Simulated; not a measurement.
# YAs, response to strain

Base system: YAs in the rock salt structure (space group Fm-3m, No. 225; relaxed with 0.1 eV smearing).

```xyz
2
Lattice="0.0000 2.8740 2.8740 2.8740 0.0000 2.8740 2.8740 2.8740 0.0000" Properties=species:S:1:pos:R:3 pbc="T T T"
Y      0.0000     0.0000     0.0000
As     2.8740     2.8740     2.8740
```

Cartesian axes are those of the cell as printed.

Strains are applied to the cell and any free atomic positions relax; under biaxial strain the out-of-plane vector relaxes too.

The values are results of plane-wave PAW DFT at the PBEsol level (unnamed code 420 eV), no SOC, not measurements.

Notes on the quantities. pressure: mean of the normal stresses, compression positive; energy relative to the base: free energy F.

| change | pressure | energy relative to the base | space group | shortest interatomic distance |
|---|---|---|---|---|
| base | 0.0 GPa | 0 meV/atom | Fm-3m (No. 225) | 2.874 Å |
| biaxial strain −1.11 %, plane normal [110], relaxed out of plane | 1.3 GPa | +3.1 meV/atom | Immm (No. 71) | 2.842 Å |
| isotropic strain −2.35 % | 6.8 GPa | +33 meV/atom | Fm-3m (No. 225) | 2.807 Å |
| isotropic strain +1.61 % | -3.6 GPa | +14 meV/atom | Fm-3m (No. 225) | 2.920 Å |
| isotropic strain +2.41 % | -5.1 GPa | +30 meV/atom | Fm-3m (No. 225) | 2.943 Å |
| uniaxial strain ε_yy = +1.11 % | … | … | I4/mmm (No. 139) | 2.874 Å |
| uniaxial strain ε_yy = +4.08 % | -2.8 GPa | +21 meV/atom | I4/mmm (No. 139) | 2.874 Å |

Complete the table.


- uniaxial strain ε_yy = +1.11 %, pressure: -0.9 GPa
- uniaxial strain ε_yy = +1.11 %, energy relative to the base: +1.7 meV/atom

No phonon test of stability was made. The final runs are not spin-polarised.
